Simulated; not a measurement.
Functionals compared on H on the 1x1 (110) surface of IrAl (cut with top plane Al + Ir), one in a 2x2 cell, started at the site 'bridge Ir-Ir (span 3.0 Å)', in the program (plane waves, PAW). The structure was relaxed with PBE; the other rows are single points on it, each with its references at the same level. Cutoff 420 eV (500 eV for r2SCAN).

Host crystal: IrAl, a metal or without a clear band gap (PBE).

Set-up: 33 atoms, 6.6 Å thick at the start under the adsorbate (thin: gaps and levels are the slab's own); mesh 5x4x1; 0.1 eV smearing; dipole correction on; 16 atoms held, the rest relaxed; symmetry of the start imposed; no spin, no spin-orbit, no U, no dispersion correction. At the end it is bonded to 2 Ir. In PBE it is, or lies within 0.03 eV of, the lowest of the starts that converged. These notes are the PBE run's. Adsorption energies are against ½ H2(g). A negative adsorption energy means that the adsorbate is more stable on the surface than in its reference.

```tsv
functional	adsorption energy (eV)	work function of the top face (eV)	change of the work function (eV)	rough cost of the single point
PBE	-0.42	5.00	-0.04	–
RPBE	-0.27	4.89	-0.03	roughly 4 core-minutes
r2SCAN	[?]	[?]	[?]	around 7 core-minutes (rough)
```

Question: Fill in the missing entries.

Answer: 
- r2SCAN, adsorption energy (eV): -0.46
- r2SCAN, work function of the top face (eV): 5.09
- r2SCAN, change of the work function (eV): -0.03

The program is a first-principles code.
